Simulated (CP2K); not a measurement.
**Several settings converged on a (110) slab of GaP (cut from a parent of space group no. 216; 8 atoms in the cell)**

```yaml
crystal:
  lattice:
    - [5.46635, 0.00000, 0.00000]
    - [0.00000, 3.86529, 0.00000]
    - [0.00000, 0.00000, 19.79789]
  atoms:
    - { symbol: Ga, position: [0.00000, 0.25000, 0.45119] }
    - { symbol: Ga, position: [0.50000, 0.75000, 0.35357] }
    - { symbol: Ga, position: [0.00000, 0.25000, 0.64643] }
    - { symbol: Ga, position: [0.50000, 0.75000, 0.54881] }
    - { symbol: P, position: [0.25000, 0.25000, 0.35357] }
    - { symbol: P, position: [0.75000, 0.75000, 0.45119] }
    - { symbol: P, position: [0.25000, 0.25000, 0.54881] }
    - { symbol: P, position: [0.75000, 0.75000, 0.64643] }
```

Base method: PBE, GPW, DZVP-MOLOPT-SR-GTH basis, GTH-PBE potentials (GTH_POTENTIALS) run with CP2K.

Base settings: CUTOFF = 600 Ry; REL_CUTOFF = 50 Ry; SMEAR/METHOD = FERMI_DIRAC; ELECTRONIC_TEMPERATURE = 232.09 K; KPOINTS/SCHEME = MONKHORST-PACK 2 3 1; GAMMA_CENTERED = T; XC_FUNCTIONAL = PBE; Ga/BASIS_SET = DZVP-MOLOPT-SR-GTH-q13; Ga/POTENTIAL = GTH-PBE-q13; P/BASIS_SET = DZVP-MOLOPT-SR-GTH-q5.

Core times come from one kind of shared machine, to one figure; runs under 30 s give none.

**The vacuum**

The mesh stays at the base's, so the ladder's end is converged at best in this setting alone.

Only quantities that move along the ladder and can be compared are tabulated; forces are left out, as grid noise moves with the cell; the gap is left out on so coarse a mesh.

```tsv
vacuum between outermost atoms (Å)	free energy less the last step's (meV/atom)	core time / last (rough)
3.0	-61.39	0.2
4.0	3.19	0.3
5.0	3.34	0.2
6.0	1.21	0.4
7.0	-0.12	0.2
10.0	0.57	0.3
14.0	0.48	0.4
20.0	0.28	0.8
30.0	0.00	1
```

Smallest vacuum between outermost atoms (Å) that holds the free energy within 1 meV/atom of the last step, with all finer ones: 7.0, at about 0.2 of the last step's time; the step before is off by 1.2 meV/atom.

Two neighbours can agree and both be off: 4.0 and 5.0 differ by 0.15 meV/atom in the free energy, yet lie about 3.3 meV/atom from the last step.

**The k-point mesh**

Moved along: GAMMA_CENTERED.

Only quantities that move along the ladder and can be compared are tabulated.

| KPOINTS/SCHEME | free energy less the last step's (meV/atom) | largest difference of a force vector from the last step's (eV/Å) |
|---|---|---|
| MONKHORST-PACK 1 2 1 | 182.68 | 0.590 |
| MONKHORST-PACK 2 2 1 | 175.29 | 0.231 |
| MONKHORST-PACK 2 3 1 | 45.67 | 0.039 |
| MONKHORST-PACK 3 4 1 | 13.62 | 0.025 |
| MONKHORST-PACK 3 5 1 | 5.53 | 0.024 |
| MONKHORST-PACK 4 5 1 | 4.47 | 0.014 |
| MONKHORST-PACK 5 7 1 | 0.58 | 0.004 |
| MONKHORST-PACK 7 10 1 | 0.06 | 0.001 |
| MONKHORST-PACK 10 14 1 | 0.00 | 0.000 |
| MONKHORST-PACK 11 16 1 | 0.00 | 0.000 |

Coarsest KPOINTS/SCHEME that holds the free energy within 0.5 meV/atom of the last step, with all finer ones: MONKHORST-PACK 7 10 1; the step before is off by 0.58 meV/atom.

Coarsest KPOINTS/SCHEME that holds the forces within 0.01 eV/Å of the last step, with all finer ones: MONKHORST-PACK 5 7 1; the step before is off by 0.014 eV/Å.

**The cutoff of the density grid**

The mesh stays at the base's, so the ladder's end is converged at best in this setting alone.

Only quantities that move along the ladder and can be compared are tabulated; the gap is left out on so coarse a mesh.

| CUTOFF | free energy less the last step's (meV/atom) | largest difference of a force vector from the last step's (eV/Å) | core time / last (rough) |
|---|---|---|---|
| 300 Ry | -51.56 | 3.968 | 0.2 |
| 360 Ry | -34.63 | 3.204 | 0.2 |
| 420 Ry | -2.75 | 0.122 | 0.3 |
| 600 Ry | 0.66 | 0.140 | 0.4 |
| 720 Ry | 0.86 | 0.126 | 0.7 |
| 900 Ry | 0.00 | 0.000 | 1 |

Coarsest CUTOFF that holds the free energy within 2 meV/atom of the last step, with all finer ones: 600 Ry, at about 0.4 of the last step's time; the step before is off by 2.8 meV/atom.

Coarsest CUTOFF that holds the forces within 0.02 eV/Å: not settled: the last two steps still differ by 0.13 eV/Å, over half the tolerance, so the ladder does not show it.

On the base run: the starting cell has typed, rounded lattice constants, without a prior relaxation at this level. The slab is cut from that crystal, and its faces are unrelaxed. Its lattice was rescaled by up to half a per cent. Spin polarisation is off, though cut faces can carry moments; a gap of a slab can lie between surface states. Values carry the incompleteness of an atom-centred basis. In the base run, forces exceed 1 eV/Å.

Left out of this page: 1 run of the series stopped by limits of time or memory; 1 run of the series unsound by tests on forces, stress, charge or solver warnings.
